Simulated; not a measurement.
Troubleshooting the program: a failed run on ScPt3 (Pm-3m, 4 atoms in the cell). The aim is a self-consistent single point with DFT, r2SCAN, plane waves, default PAW files made with PBE.

Cell that was meant: a = 3.9842 Å, b = 3.9842 Å, c = 3.9842 Å, α = 90.00°, β = 90.00°, γ = 90.00°.

Part of the input:

Input:
```yaml
# ScPt3
crystal:
  lattice:
    - [2.10836900, 0.00000000, 0.00000000]
    - [0.00000000, 2.10836900, 0.00000000]
    - [0.00000000, 0.00000000, 2.10836900]
  atoms:
    - { symbol: Sc, position: [0.00000000, 0.00000000, 0.00000000] }
    - { symbol: Pt, position: [0.50000000, 0.50000000, 0.00000000] }
    - { symbol: Pt, position: [0.00000000, 0.50000000, 0.50000000] }
    - { symbol: Pt, position: [0.50000000, 0.00000000, 0.50000000] }
basis:
  ecutwfc: 500.0 eV
kpoints:
```

Log, with long lists cut:

```
SCF iter   1: F=—  HF=-39439.155191 eV  |F-HF|=—  |Δ(HF+E_count)|=         —  Δρ=5.70e0  dr2=2.63e3  dr2_τ=9.15e2  ethr=1.77e-3  ⟨swp⟩=35.3  Hψ=12170  notcnv=0  defer=4
all-band conjugate gradients solve this SCF's bands
preconditioner: auto → LDOS
SCF iter   2: F=—  HF=-38965.156925 eV  |F-HF|=—  |Δ(HF+E_count)|=    4.74e2  S|Δr|=    0.00e0  Δρ=2.83e0  dr2=3.52e2  dr2_τ=9.54e2  ethr=1.77e-3  ⟨swp⟩=12.1  Hψ=5833  notcnv=0  defer=33
   [... lines left out ...]
SCF iter   8: F=—  HF=-38897.659320 eV  |F-HF|=—  |Δ(HF+E_count)|=   4.77e-5  S|Δr|=    0.00e0  Δρ=1.37e-4  dr2=4.05e-7  dr2_τ=2.44e-7  ethr=3.48e-7  ⟨swp⟩=2.2  Hψ=1347  notcnv=0  defer=27
SCF iter   9: F=—  HF=-38897.659304 eV  |F-HF|=—  |Δ(HF+E_count)|=   1.64e-5  S|Δr|=    0.00e0  Δρ=5.04e-5  dr2=1.45e-7  dr2_τ=3.61e-8  ethr=1.54e-10  ⟨swp⟩=15.2  Hψ=5254  notcnv=0
SCF iter  10: F=-38897.659304 eV  HF=-38897.659304 eV  |F-HF|=4.37e-9  |Δ(HF+E_count)|=   3.87e-8  S|Δr|=    0.00e0  Δρ=8.41e-6  dr2=4.56e-9  dr2_τ=2.24e-10  ethr=1.54e-10  ⟨swp⟩=4.8  Hψ=2631  notcnv=0
Error: refused after 10 iterations: one_centre_occupation = 2.72e0 (threshold 2.00e0); read on the Pt atom at site 2 (counted from 0), in its partial waves of l = 1. The loop had accepted its state. The figure is how many electrons the atom's PAW partial-wave expansion lays in one spin orbital inside its sphere. Of a state that the partial waves describe, at an atom whose sphere does not reach far into another's, it is at most what a level can hold: about one, and more with the corrected tetrahedra; the threshold leaves room over one. Most likely the run has filled a ghost state, a level that the dataset's projectors bind and the atom lacks (a dataset that is sound under one [...]
```

Problem. Diagnose the run.

Solution. The fault is this: lattice multiplied by the bohr radius once too often. 1 bohr is 0.529 Å, so a mix-up scales every length by 1.89 or 0.529 and the volume by 6.75 or 0.148. To fix it, give the lengths in the unit that the key or card expects. The run ended without a result after 10 iterations.

An input that runs soundly differs in these lines (not the only fix; some lines may just follow from the change or write a value another way):
```diff
-    - [2.10836900, 0.00000000, 0.00000000]
-    - [0.00000000, 2.10836900, 0.00000000]
-    - [0.00000000, 0.00000000, 2.10836900]
+    - [3.98424000, 0.00000000, 0.00000000]
+    - [0.00000000, 3.98424000, 0.00000000]
+    - [0.00000000, 0.00000000, 3.98424000]
```

With that input, the run converged in 7 iterations: free energy E − TS (on the zero of these files) -39755.4605 eV; Fermi level (on the code's own zero) 20.09 eV; pressure -1.07 GPa (DFT, r2SCAN, plane waves, default PAW files made with PBE).

On the sound input: the starting cell comes from a database of computed structures (which also holds hypothetical and non-ambient phases and stackings), without a prior relaxation at this level. Spin-orbit coupling is off. Spin polarisation is off. The program's pressure includes its estimate of the finite-basis (Pulay) stress.
